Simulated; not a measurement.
Consider NiPt (space group P4/mmm, No. 123; a = 2.6814 Å, c = 3.5706 Å; ferromagnetic; a cell from a computed database, its experimental status unchecked; relaxed with 0.1 eV smearing). Axes: x, y, z lie along a, b, c of the conventional cell.

The values are results of PBEsol (PAW, no spin-orbit coupling), not measurements.

It is then changed as follows: a pure shear with ε_yz = ε_zy = 0.0164; the atoms relax in the strained cell.

Stress of the strained cell less that of the base (GPa, compression positive):
```
    0.2     0.0     0.0
    0.0     0.2    -4.4
    0.0    -4.4     0.4
```

### Question
Which secant stiffness values (nonlinear terms included at this strain) does this give?

### Answer
−Δσ/γ with γ = 2ε = 0.0328: C44 ≈ 133 GPa.

As a check, the harmonic strain energy −½ V₀ Δσ:ε is 5.7 meV/atom; the computed energy rise is 5.7 meV/atom.

The magnetic state is the one reached from the starting moments; the real material's order can differ, and small cells can't hold many antiferromagnetic ones. Whether these cells are dynamically stable was not tested.
